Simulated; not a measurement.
A 72-atom cell of P on the Si site (broken-bond start) in alpha quartz, charge 0, off equilibrium (a step of a relaxation). The numbers are results of PBE, PAW (plane waves to 420 eV), not measurements. 2×2×2 Γ-centred k-points, spin-polarised from a moment of 1 μB. The relaxation began with P 0.95 Å off the Si site, one bond broken, and the other atoms on host sites, with small random moves. Other starts of this defect can end lower.

```
72
Lattice="10.042 0.000 0.000 -5.021 8.697 0.000 0.000 0.000 11.019" Properties=species:S:1:pos:R:3 pbc="T T T"
P     -2.006     2.277     2.230
Si     2.400    -0.003     3.670
Si     1.314     2.288     0.059
O     -1.081     3.275     2.976
O      0.215     1.817     1.157
O      1.483     1.130     4.342
O      0.850     3.666     4.837
O      3.349     0.686     2.526
O      2.745     2.546     0.706
Si    -1.187     2.070     7.349
Si     2.373     0.008     9.199
Si     1.313     2.277     5.506
O     -1.075     3.231     8.475
O      0.250     1.801     6.628
O      1.406     1.112     9.905
O      0.803     3.619    10.332
O      3.325     0.704     8.067
O      2.758     2.543     6.215
Si    -3.701     6.425     1.837
Si    -0.110     4.330     3.690
Si    -1.192     6.627    -0.003
O     -3.567     7.579     2.969
O     -2.266     6.141     1.132
O     -1.054     5.464     4.363
O     -1.673     8.011     4.794
O      0.885     5.043     2.550
O      0.246     6.893     0.706
Si    -3.705     6.429     7.344
Si    -0.112     4.346     9.186
Si    -1.186     6.625     5.502
O     -3.584     7.590     8.475
O     -2.256     6.160     6.642
O     -1.075     5.467     9.880
O     -1.685     8.013    10.325
O      0.835     5.027     8.046
O      0.257     6.889     6.215
Si     3.827     2.070     1.835
Si     7.387     0.025     3.706
Si     6.316     2.239    -0.040
O      3.956     3.226     2.964
O      5.247     1.850     1.114
O      6.468     1.120     4.375
O      5.855     3.650     4.810
O      8.387     0.712     2.569
O      7.826     2.511     0.654
Si     3.816     2.073     7.360
Si     7.430    -0.005     9.172
Si     6.318     2.270     5.537
O      3.951     3.244     8.482
O      5.259     1.797     6.660
O      6.470     1.132     9.820
O      5.851     3.667    10.302
O      8.371     0.688     8.046
O      7.769     2.543     6.224
Si     1.312     6.416     1.838
Si     4.913     4.343     3.668
Si     3.824     6.636     0.001
O      1.432     7.574     2.969
O      2.755     6.158     1.120
O      3.958     5.450     4.387
O      3.331     7.988     4.804
O      5.858     5.040     2.546
O      5.270     6.886     0.709
Si     1.318     6.407     7.346
Si     4.907     4.366     9.178
Si     3.830     6.618     5.506
O      1.452     7.582     8.475
O      2.759     6.144     6.644
O      3.953     5.466     9.883
O      3.358     8.044    10.340
O      5.853     5.052     8.046
O      5.266     6.898     6.218
```

**Question.** Which atoms (counted from 1) feel the largest forces, and how much energy is released by the end of this relaxation?

**Answer.** 
| atom | Fx | Fy | Fz | size (eV/Å) |
|---|---|---|---|---|
| Si3 | -3.21 | -1.97 | 1.06 | 3.91 |
| Si20 | 2.20 | 1.91 | -0.04 | 2.92 |
| Si38 | 0.30 | -2.79 | -0.25 | 2.82 |
| O9 | 2.19 | 0.28 | 0.76 | 2.34 |
| O16 | -0.34 | 1.79 | -1.40 | 2.30 |
| O26 | -1.20 | -1.24 | 1.15 | 2.08 |
Relaxation lowers the energy by 2.55 eV.
